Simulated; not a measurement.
Band-edge transport in semiconductors and insulators: MoS2 (R3m) under several functionals (unnamed code without spin-orbit coupling). The PBE cell:

Space group R3m, hexagonal axes (No. 160); a = b = 3.153 Å, c = 17.994 Å, α = β = 90.00°, γ = 120.00°

| atom | site | symmetry | x | y | z |
|---|---|---|---|---|---|
| Mo | 3a | 3m | 0.0000 | 0.0000 | 0.0002 |
| S | 3a | 3m | 0.0000 | 0.0000 | 0.5800 |
| S | 3a | 3m | 0.0000 | 0.0000 | 0.7538 |
(The calculation used a cell of 3 atoms; values per cell refer to that cell.)

```csv
Functional,cell relaxed with,volume (Å³/atom),band gap,electron conductivity mass,hole conductivity mass,"Seebeck coefficient, n-type 1e19 cm⁻³"
PBE,PBE+d3bj,17.21,0.76 eV,0.66 mₑ,0.71 mₑ,-393 μV/K
PBEsol,PBEsol+d3bj,16.21,0.50 eV,0.57 mₑ,0.59 mₑ,-375 μV/K
r2SCAN,PBEsol+d3bj,16.21,[?],[?],[?],[?]
```

Q: Given the cheaper levels, estimate the r2SCAN row.

A: 
- r2SCAN, band gap: 0.65 eV
- r2SCAN, electron conductivity mass: 0.58 mₑ
- r2SCAN, hole conductivity mass: 0.57 mₑ
- r2SCAN, Seebeck coefficient, n-type 1e19 cm⁻³: -377 μV/K

For the band gap, PBE gives 0.76 eV and r2SCAN 0.65 eV: PBE lies 18 % above.

The PBE and r2SCAN rows stand on cells whose volumes differ by 6.2 %, so the difference holds the effect of the cell as well as that of the functional.

Masses are for dilute carriers at 300 K, harmonic means over directions unless an axis is named. Seebeck coefficients are for the stated density at 300 K, with one relaxation time for all states and whether or not that doping can be reached. Spin-orbit coupling is left out.

MoS2 (R3m) is not the form stable at room temperature and pressure; it is a metastable, high-pressure, high- or low-temperature or hypothetical form. PBEsol with a dispersion correction tends to overbind, so the cell can be several per cent short, in bad cases over ten, which usually narrows a gap: MoS2 (R3m).
